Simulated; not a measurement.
Competing hops of interstitial C in wurtzite GaN, neutral cell

Defect migration in wurtzite GaN: interstitial C, neutral cell. The numbers are results of PBE, PAW (plane waves to 420 eV), not measurements.

Cell of 72 host sites held at the relaxed PBE lattice; one k-point at (0.125, 0.250, 0.250); Fermi-Dirac width 0.01 eV, spin-restricted; finite-size errors left in. Static, classical nuclei. The charge state is imposed; whether it is stable for some Fermi level was not computed. Sites that were not tried may lie lower. The order of the sites in energy changes with the mesh.

Barriers: single points on a 2×2×2 k-point mesh shifted by half a step along c at the bands' geometries (they differ from the bands' own by up to 0.12 eV, and are uncertain by about as much).

```tsv
Route	Start site over the lowest site run (eV)	Hop (Å)	Forward barrier (eV)	Backward barrier (eV)	Neighbours at the start	Neighbours at the saddle	Saddle order	Forward, on the band's own sampling (eV)
a concerted move, in which N travels most (a rearrangement that moves the defect's centre by under 1 Å)	0.00	1.30	0.19	0.19	C at 1.30; Ga at 1.89, Ga at 1.92 Å	C at 1.30; Ga at 1.84 Å	not checked, on a symmetry element	0.20
```

Paths come from nudged elastic bands with a climbing image.  A band can be held on a symmetry element, so unchecked saddle points there may be too high. A further band (a concerted move, in which C travels most, 2.56 Å) gave 2.20 eV forward on its own sampling, 2.31 eV above the lowest site run, but its equivalent ends differ in energy, so it is not taken as a result. A further band (a concerted move, in which N travels most (a rearrangement that moves the defect's centre by under 1 Å), 1.30 Å) gave 0.30 eV forward on its own sampling, 0.30 eV above the lowest site run, but its equivalent ends differ in energy, so it is not taken as a result.

The whole set of runs took about 4 core-hours (a rough figure).
